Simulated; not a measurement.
Worked calculations on one periodic cell of amorphous Sn30O60: Sn30O60, 90 atoms, volume 1245.8 Å³, made by a melt-quench on the CHGNet potential and relaxed with DFT. O atoms were pushed apart under 1.9 Å during the dynamics, to hinder bonds among them. It is a model cell: composition and starting density were chosen by hand, and all elements were melted together. Method: PBE, scalar-relativistic without spin-orbit coupling (plane waves to 420 eV, PAW). Sampling: a 2×2×2 Γ-centred mesh; Fermi-Dirac width 0.02 eV; no spin polarisation. Its volume was relaxed, its shape was free, and it stands at a mean pressure of 0.0 GPa with stress components up to 0.1 GPa; the relaxation ran on the zone centre alone. Its density went from a set 6.00 to 6.03 g/cm³. The cell is small and was quenched far faster than a real film, so it is one sample of the glass.

Total energies at the same level (extrapolated to zero smearing): the glass cell -214750.214 eV at 0.0 GPa; rutile SnO2, relaxed, -14317.9694 eV for 6 atoms.

Question: How much energy would crystallisation to that phase release at 0 K?

Answer: Per atom: -214750.214/90 − (-14317.9694/6) = -2386.1135 − (-2386.3282) = +0.2147 eV. A formula unit has 3 atoms, so this is 3 × 0.2147 = 0.644 eV, or 62 kJ/mol (1 eV = 96.485 kJ/mol). Read it as an upper bound for a slowly cooled glass; no measured value is set beside it.

Question: Count formal charges (Sn +4, O -2). What does the count lead one to expect at the Fermi level, and what does the calculation give?

Answer: 30 × (+4) + 60 × (-2) = 0. The charges balance, so the anion-derived valence states can be full and a gap can open. On this mesh the highest filled and lowest empty level lie 0.37 eV apart, the PBE gap of this cell, with a localised state at one edge or both.
